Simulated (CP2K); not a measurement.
# Several settings converged on HgTe (R3m, 2 atoms in the cell)

```
CELL_PARAMETERS angstrom
      4.54507     0.00000     0.00000
      2.27253     3.93615     0.00000
      2.27253     1.31205     3.71103
ATOMIC_POSITIONS crystal
  Hg 0.00449 0.00449 0.00449
  Te 0.25000 0.25000 0.25000
```

Base method: PBEsol, GPW, DZVP-MOLOPT-SR-GTH basis, GTH-PBE potentials (GTH_POTENTIALS) in CP2K.

Base settings: CUTOFF = 500 Ry; REL_CUTOFF = 50 Ry; SMEAR/METHOD = FERMI_DIRAC; ELECTRONIC_TEMPERATURE = 116.05 K; KPOINTS/SCHEME = MONKHORST-PACK 3 3 3; XC_FUNCTIONAL = PBE:PBESOL; Hg/BASIS_SET = DZVP-MOLOPT-SR-GTH-q12; Hg/POTENTIAL = GTH-PBE-q12; Te/BASIS_SET = DZVP-MOLOPT-SR-GTH-q6; Te/POTENTIAL = GTH-PBE-q6.

**The setting basis**

Level: DFT PBEsol, GPW, GTH-PBE potentials, taken from GTH_POTENTIALS for the MOLOPT-SR-GTH sets and from POTENTIAL_UZH for the MOLOPT-PBE-GTH sets.

Moved along: Hg/BASIS_SET, Te/BASIS_SET, and with the family of the sets the potential file, so steps between the two families need not show the basis alone.

The second cell is the first with its lattice scaled by 0.98.

The mesh stays at the base's, so the ladder's end is converged at best in this setting alone.

The sets are ordered by size and need not be nested.

Only quantities that move along the ladder and can be compared are tabulated.

| basis (functions) | energy of the compressed cell less the first (meV/atom) | pressure (GPa) | largest difference of a force vector from the last step's (eV/Å) |
|---|---|---|---|
| SZV-MOLOPT-SR-GTH-q12; SZV-MOLOPT-SR-GTH-q6 (13) | 123.08 | 7.73 | 0.119 |
| DZVP-MOLOPT-PBE-GTH-q12; DZVP-MOLOPT-PBE-GTH-q6 (38) | 83.65 | 4.84 | 0.017 |
| DZVP-MOLOPT-SR-GTH-q12; DZVP-MOLOPT-SR-GTH-q6 (38) | 88.74 | 5.23 | 0.003 |
| TZVP-MOLOPT-PBE-GTH-q12; TZVP-MOLOPT-PBE-GTH-q6 (51) | 84.52 | 4.95 | 0.007 |
| TZVP-MOLOPT-SR-GTH-q12; TZVP-MOLOPT-SR-GTH-q6 (51) | 82.75 | 4.81 | 0.005 |
| TZV2P-MOLOPT-SR-GTH-q12; TZV2P-MOLOPT-SR-GTH-q6 (63) | 81.97 | 4.75 | 0.004 |
| TZV2P-MOLOPT-PBE-GTH-q12; TZV2P-MOLOPT-PBE-GTH-q6 (70) | 80.70 | 4.65 | 0.000 |

Coarsest basis (functions) that holds the energy of the compressed cell less the first within 1 meV/atom: not settled: the last two steps still differ by 1.3 meV/atom, over half the tolerance, so the ladder does not show it.

State of the pressure at the end of the ladder: still drifting one way, by 0.16 GPa over the last two steps, so the last step is no safe reference.

Coarsest basis (functions) that holds the forces within 0.02 eV/Å of the last step, with all finer ones: DZVP-MOLOPT-PBE-GTH-q12; DZVP-MOLOPT-PBE-GTH-q6 (38); the step before is off by 0.12 eV/Å.

**The setting rel cutoff**

The second cell is the first with its lattice scaled by 0.98.

The mesh stays at the base's, so the ladder's end is converged at best in this setting alone.

Only quantities that move along the ladder and can be compared are tabulated.

```tsv
REL_CUTOFF	free energy less the last step's (meV/atom)	energy of the compressed cell less the first (meV/atom)
20 Ry	2.07	83.19
30 Ry	0.03	88.63
40 Ry	0.00	88.74
50 Ry	0.00	88.74
60 Ry	0.00	88.74
80 Ry	0.00	88.74
100 Ry	0.00	88.74
```

Coarsest REL_CUTOFF that holds the energy of the compressed cell less the first within 0.5 meV/atom of the last step, with all finer ones: 30 Ry; the step before is off by 5.5 meV/atom.

Coarsest REL_CUTOFF that holds the free energy within 1 meV/atom of the last step, with all finer ones: 30 Ry; the step before is off by 2.1 meV/atom.

On the base run: the starting cell has typed, rounded lattice constants, without a prior relaxation at this level. Its lattice was rescaled by up to half a per cent. One atom was moved a little off its site on purpose. Values carry the incompleteness of an atom-centred basis. The potentials were made for another functional than the one used. In the base run, with a pressure of about 5 GPa the cell is away from its equilibrium volume at this level. The run gives no clean gap (levels at the Fermi energy touch, overlap or are partly filled at this smearing), which alone does not show that the compound is a metal. Without a gap this mesh is coarse (it stands for a supercell whose shortest vector is 14 Å).

Left out of this page: 1 run of the series unsound by tests on forces, stress, charge or solver warnings.
